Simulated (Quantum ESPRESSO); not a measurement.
**A self-consistent single point of GeS2F12 (Pnnm, 30 atoms in the cell) with Quantum ESPRESSO**

Method: LDA (PZ), GBRV 1.5 ultrasoft (LDA) pseudopotentials (plane waves; Quantum ESPRESSO).

The input file:

```fortran
&control
  calculation = 'scf'
  outdir = './tmp'
  pseudo_dir = './'
  tprnfor = .true.
  tstress = .true.
/
&system
  ibrav = 0
  nat = 30
  ntyp = 3
  ecutwfc = 50
  ecutrho = 250
  occupations = 'smearing'
  smearing = 'gauss'
  degauss = 0.000734986
/
&electrons
  conv_thr = 1.0e-11
/
ATOMIC_SPECIES
Ge    72.6300  ge_lda_v1.4.uspp.F.UPF
S     32.0600  s_lda_v1.4.uspp.F.UPF
F     18.9984  f_lda_v1.4.uspp.F.UPF
ATOMIC_POSITIONS crystal
Ge    0.50000000    0.00000000    0.00000000
Ge    0.00000000    0.50000000    0.50000000
S     0.56937000    0.24293000    0.50000000
S     0.43063000    0.75707000    0.50000000
S     0.06937000    0.25707000    0.00000000
S     0.93063000    0.74293000    0.00000000
F     0.36578000    0.91521000    0.21136000
F     0.63422000    0.08479000    0.78864000
F     0.63422000    0.08479000    0.21136000
F     0.36578000    0.91521000    0.78864000
F     0.86578000    0.58479000    0.28864000
F     0.13422000    0.41521000    0.71136000
F     0.13422000    0.41521000    0.28864000
F     0.86578000    0.58479000    0.71136000
F     0.97151000    0.84798000    0.81052000
F     0.02849000    0.15202000    0.18948000
F     0.02849000    0.15202000    0.81052000
F     0.97151000    0.84798000    0.18948000
F     0.47151000    0.65202000    0.68948000
F     0.52849000    0.34798000    0.31052000
F     0.52849000    0.34798000    0.68948000
F     0.47151000    0.65202000    0.31052000
F     0.65049000    0.85058000    0.00000000
F     0.34951000    0.14942000    0.00000000
F     0.15049000    0.64942000    0.50000000
F     0.84951000    0.35058000    0.50000000
F     0.61915000    0.82544000    0.50000000
F     0.38085000    0.17456000    0.50000000
F     0.11915000    0.67456000    0.00000000
F     0.88085000    0.32544000    0.00000000
K_POINTS automatic
2 2 3  0 0 0
CELL_PARAMETERS bohr
  14.06857636     0.00000000     0.00000000
   0.00000000    17.93591977     0.00000000
   0.00000000     0.00000000    11.40479952
```

Output (repeated stretches shortened):

```
     Message from routine setup:
     using ibrav=0 with symmetry is DISCOURAGED, use correct ibrav instead
     G-vector sticks info
     --------------------
     sticks:   dense  smooth     PW     G-vecs:    dense   smooth      PW
     Sum        5017    4027   1103               192161   137581   19777

     bravais-lattice index     =            0
     lattice parameter (alat)  =      14.0686  a.u.
     unit-cell volume          =    2877.8056 (a.u.)^3
     number of atoms/cell      =           30
     number of atomic types    =            3
     number of electrons       =       220.00
     number of Kohn-Sham states=          132
     kinetic-energy cutoff     =      50.0000  Ry
     charge density cutoff     =     250.0000  Ry
     scf convergence threshold =      1.0E-11
     mixing beta               =       0.7000
     number of iterations used =            8  plain     mixing
     Exchange-correlation=  SLA  PZ   NOGX NOGC
                           (   1   1   0   0   0   0   0)

     crystal axes: (cart. coord. in units of alat)
               a(1) = (   1.000000   0.000000   0.000000 )
               a(2) = (   0.000000   1.274892   0.000000 )
               a(3) = (   0.000000   0.000000   0.810658 )

     reciprocal axes: (cart. coord. in units 2 pi/alat)
               b(1) = (  1.000000  0.000000  0.000000 )
               b(2) = (  0.000000  0.784380  0.000000 )
               b(3) = (  0.000000  0.000000  1.233566 )

     ./ge_lda_v1.4.uspp.F.UPF
     Pseudo is Ultrasoft + core correction, Zval = 14.0
     Using radial grid of  873 points,  6 beta functions with:
     Q(r) pseudized with  8 coefficients,  rinner =    1.400   1.400   1.400
                                                       1.400   1.400

     ./s_lda_v1.4.uspp.F.UPF
     Pseudo is Ultrasoft + core correction, Zval =  6.0
     Using radial grid of  907 points,  6 beta functions with:
   [... lines left out ...]
        28        F      tau(  28) = (   0.3808500   0.2225452   0.4053288  )
        29        F      tau(  29) = (   0.1191500   0.8599914   0.0000000  )
        30        F      tau(  30) = (   0.8808500   0.4149010   0.0000000  )

     number of k points=     8  Gaussian smearing, width (Ry)=  0.0007
                       cart. coord. in units 2pi/alat
        k(    1) = (   0.0000000   0.0000000   0.0000000), wk =   0.1666667
        k(    2) = (   0.0000000   0.0000000   0.4111888), wk =   0.3333333
        k(    3) = (   0.0000000  -0.3921900   0.0000000), wk =   0.1666667
        k(    4) = (   0.0000000  -0.3921900   0.4111888), wk =   0.3333333
        k(    5) = (  -0.5000000   0.0000000   0.0000000), wk =   0.1666667
        k(    6) = (  -0.5000000   0.0000000   0.4111888), wk =   0.3333333
        k(    7) = (  -0.5000000  -0.3921900   0.0000000), wk =   0.1666667
        k(    8) = (  -0.5000000  -0.3921900   0.4111888), wk =   0.3333333

     Dense  grid:   192161 G-vectors     FFT dimensions: (  72,  96,  60)

     Smooth grid:   137581 G-vectors     FFT dimensions: (  64,  90,  54)

     Initial potential from superposition of free atoms

     starting charge     219.9984, renormalised to     220.0000
     Self-consistent Calculation

     iteration #  1     ecut=    50.00 Ry     beta= 0.70
     Davidson diagonalization with overlap
     ethr =  1.00E-02,  avg # of iterations =  5.1

     total energy              =   -1686.25144132 Ry
     estimated scf accuracy    <       4.30173175 Ry

     iteration #  2     ecut=    50.00 Ry     beta= 0.70
     Davidson diagonalization with overlap
     ethr =  1.96E-03,  avg # of iterations =  3.2

     total energy              =   -1687.31935390 Ry
     estimated scf accuracy    <       4.70240694 Ry

     iteration #  3     ecut=    50.00 Ry     beta= 0.70
     Davidson diagonalization with overlap
     ethr =  1.96E-03,  avg # of iterations =  2.0

     total energy              =   -1688.27177301 Ry
     estimated scf accuracy    <       0.03766321 Ry

   [... 9 blocks of this kind left out ...]

     iteration # 13     ecut=    50.00 Ry     beta= 0.70
     Davidson diagonalization with overlap
     ethr =  1.80E-13,  avg # of iterations =  3.4

     total energy              =   -1688.29016404 Ry
     estimated scf accuracy    <          1.1E-11 Ry

     iteration # 14     ecut=    50.00 Ry     beta= 0.70
     Davidson diagonalization with overlap
     ethr =  1.00E-13,  avg # of iterations =  1.0
     End of self-consistent calculation

          k = 0.0000 0.0000 0.0000 ( 17243 PWs)   bands (ev):

   -26.3452 -26.3228 -26.3218 -26.3015 -24.0289 -24.0059 -24.0043 -23.9989
   -23.9923 -23.9824 -23.9672 -23.9614 -23.0907 -23.0870 -23.0728 -23.0721
   -22.3227 -22.3227 -22.3225 -22.3225 -22.3159 -22.3159 -21.3994 -21.3876
   -20.4523 -20.4490 -20.3989 -20.3808 -20.3751 -20.3712 -19.2834 -19.2376
   -19.2033 -19.2015 -12.0844 -12.0099 -11.9751 -11.9560  -7.9753  -7.9155
    -7.9058  -7.8501  -7.8467  -7.8273  -7.7367  -7.7011  -7.6988  -7.1320
    -7.1184  -7.0574  -6.7223  -6.1384  -5.3283  -5.2926  -5.2605  -5.1716
    -5.0068  -4.9962  -4.9783  -4.8921  -4.4991  -4.3296  -4.1962  -4.1686
    -4.1200  -4.0803  -4.0253  -3.9921  -3.9329  -3.8610  -3.7922  -3.7394
    -3.5884  -3.5409  -3.3498  -3.3452  -3.3064  -3.2820  -3.2534  -2.4726
    -2.3150  -2.2023  -2.1934  -2.1809  -2.1539  -2.1499  -2.1320  -1.9467
    -1.9092  -1.8763  -1.8568  -1.5343  -1.4868  -1.4248  -1.3396  -1.3288
    -1.2727  -1.2676  -1.2312  -1.1396  -1.1385  -0.9994  -0.9579  -0.8294
    -0.7939  -0.7352  -0.6092  -0.5844  -0.5636  -0.5413   4.8673   5.3788
     5.3874   5.3926   5.4311   5.4696   5.6133   5.6290   6.8066   7.1417
     7.2923   7.4328   7.4839   7.6121   9.6320  10.1771  10.3019  10.5108
    11.4500  11.6752  11.7104  11.8024

          k = 0.0000 0.0000 0.4112 ( 17172 PWs)   bands (ev):

   -26.3380 -26.3263 -26.3167 -26.3060 -24.0240 -24.0123 -24.0012 -23.9982
   -23.9942 -23.9893 -23.9658 -23.9631 -23.0894 -23.0875 -23.0744 -23.0741
   -22.3227 -22.3227 -22.3224 -22.3224 -22.3159 -22.3159 -21.3922 -21.3862
   -20.4492 -20.4479 -20.3885 -20.3869 -20.3802 -20.3714 -19.2636 -19.2410
   -19.2236 -19.2225 -12.0506 -12.0130 -11.9515 -11.9419  -7.9872  -7.9871
    -7.8942  -7.8385  -7.8308  -7.8213  -7.7200  -7.7196  -7.4680  -7.0471
    -7.0458  -7.0104  -6.8202  -6.4056  -5.2843  -5.2051  -5.1854  -5.1777
    -5.0429  -5.0323  -4.9772  -4.9182  -4.4399  -4.3272  -4.2385  -4.2224
    -4.1713  -4.1416  -4.0026  -3.9333  -3.8871  -3.8181  -3.7719  -3.7458
    -3.7157  -3.6065  -3.4152  -3.4055  -3.3162  -3.2863  -3.0287  -2.8009
   [... lines left out ...]
     the Fermi energy is     2.4467 ev
!    total energy              =   -1688.29016404 Ry
   [... lines left out ...]

     convergence has been achieved in  14 iterations

     Forces acting on atoms (cartesian axes, Ry/au):

     atom    1 type  1   force =     0.00000000    0.00000000    0.00000000
     atom    2 type  1   force =     0.00000000    0.00000000    0.00000000
     atom    3 type  2   force =     0.02626491   -0.01735398   -0.00000000
     atom    4 type  2   force =    -0.02626491    0.01735398   -0.00000000
     atom    5 type  2   force =     0.02626491    0.01735398    0.00000000
     atom    6 type  2   force =    -0.02626491   -0.01735398    0.00000000
   [... 19 lines left out ...]
     atom   26 type  3   force =    -0.00290503    0.00005839    0.00000000
     atom   27 type  3   force =     0.00964632    0.00428390    0.00000000
     atom   28 type  3   force =    -0.00964632   -0.00428390    0.00000000
     atom   29 type  3   force =     0.00964632   -0.00428390   -0.00000000
     atom   30 type  3   force =    -0.00964632    0.00428390   -0.00000000

     Total force =     0.074362     Total SCF correction =     0.000002

          total   stress  (Ry/bohr**3)                   (kbar)     P=      -11.10
  -0.00006775   0.00000000   0.00000000           -9.97        0.00        0.00
   0.00000000  -0.00007818   0.00000000            0.00      -11.50        0.00
   0.00000000   0.00000000  -0.00008035            0.00        0.00      -11.82

   JOB DONE.
```

The run converged in 14 iterations.

The starting cell comes from a database of computed structures (which also holds hypothetical and non-ambient phases and stackings), without a prior relaxation at this level.

Cost on one core of a shared machine: roughly 10 min.
